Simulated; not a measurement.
Base system: HfO2 (space group P4_2/nmc, No. 137; a = 3.605 Å, c = 5.265 Å). Axes: x, y, z lie along a, b, c of the conventional cell.

(Cell as relaxed with PBE.)

Levels (PAW, earlier PAW set): PBE (420 eV, no spin-orbit coupling); r2SCAN (500 eV, no spin-orbit coupling).

Each level relaxes its own structure.

```csv
base,PBE,r2SCAN
volume per atom,11.40 Å³,11.10 Å³
lattice parameter a,3.605 Å,3.577 Å
band gap,4.67 eV,5.27 eV
```

One thing is altered: the symmetric strain tensor [0.0111 -0.0044 -0.0055; -0.0044 -0.0154 0.0020; -0.0055 0.0020 -0.0039], atoms relaxed at fixed cell.

| quantity | PBE | r2SCAN |
|---|---|---|
| stress (xx, yy, zz, yz, xz, xy; compression positive) | (-0.02, 3.42, 1.55, -0.10, -0.09, 1.49) GPa | [?] |
| energy relative to the base (free energy F) | +2.5 meV/atom | [?] |

Question: Predict the r2SCAN column.

Answer: 
- stress (xx, yy, zz, yz, xz, xy; compression positive), r2SCAN: (-0.14, 3.89, 1.77, -0.16, 0.09, 1.67) GPa
- energy relative to the base (free energy F), r2SCAN: +2.9 meV/atom

PBE's energy relative to the base lies 0.4 meV/atom below r2SCAN's. Neither level is exact; r2SCAN is the comparison here, not a measurement.

Spin-orbit coupling, missing from the scalar runs, can matter with Hf. Whether these cells are dynamically stable was not tested. This is not the structure that HfO2 has at room temperature and ambient pressure.
